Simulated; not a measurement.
Adsorption energy and surface dipole of H on the 1x1 (10-10) surface of wurtzite ZnO (cut with top plane O + Zn), one in a 2x1 cell, started at the site 'top Zn #2', worked from the runs' numbers; total energies count from the potentials' own zero.

Host crystal: wurtzite ZnO, with a band gap (PBE, scalar-relativistic without spin-orbit coupling).

Level of theory: PBE (plane waves to 420 eV, PAW).

Slab: 33 atoms, 9.4 Å thick at the start under the adsorbate (thin: gaps and levels are the slab's own); k 3x4x1, smearing 0.01 eV, dipole-corrected; 16 atoms held, the rest relaxed; start symmetry kept, larger cells not searched; spin-polarised, ending with about 1.0 μB a cell; orders that need a larger cell were not tried, no spin-orbit, no U, no dispersion correction. It is one chosen start, not shown to be the lowest state of the adsorbate.

```
quantity                                                            value
----------------------------------------------------------  -------------
slab with the adsorbate                                     -62199.518 eV
clean slab, same cell and mesh                              -62185.886 eV
reference, ½ H2(g)                                             -15.872 eV
area of the cell                                                 34.72 Å²
change of the step from the bottom to the top vacuum level       0.054 eV
```

### Question
What is the adsorption energy against this reference?

### Answer
E(slab + adsorbate) − E(slab) − E(reference) = 2.24 eV, so in this state the adsorbate is less stable than in the reference, at a coverage of 2.88 a nm².
